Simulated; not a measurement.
BeF₂ (P3₁21, No. 152) was calculated with B3LYP (VWN-RPA form) (PAW).

Run with plane-wave cutoff 460 eV, 6×6×6 k mesh, Fermi–Dirac smearing 0.01 eV, scalar-relativistic PAW data made under PBE.

Cell (measured lattice):

BeF₂ is modelled in the trigonal space group P3₁21 (No. 152), Pearson symbol hP9. Conventional cell: a = 4.7390 Å, b = 4.7390 Å, c = 5.1875 Å, α = 90.00°, β = 90.00°, γ = 120.00°. Be on 3a sees 4 F at 1.542–1.547 Å (tetrahedral). F on 6c is surrounded by 2 Be at 1.542–1.547 Å (bent). (Neighbours: up to the widest gap in distance over summed covalent radii, below 1.35, at either atom; cation-cation and far metal-metal contacts left out.)

Question: Give the computed band gap and smallest direct gap on the k points sampled.

Answer: 
* **band gap**: 10.92 eV (on the SCF k mesh) (indirect)
* **smallest direct gap on the k points sampled**: 11.09 eV

Note: cell and atoms aren't relaxed at this level (largest force component 0.06 eV/Å, pressure 1.9 GPa).

The computed numbers hold no vibrational or temperature effects.

Cost on a shared machine: very roughly 2.6 core-minutes.
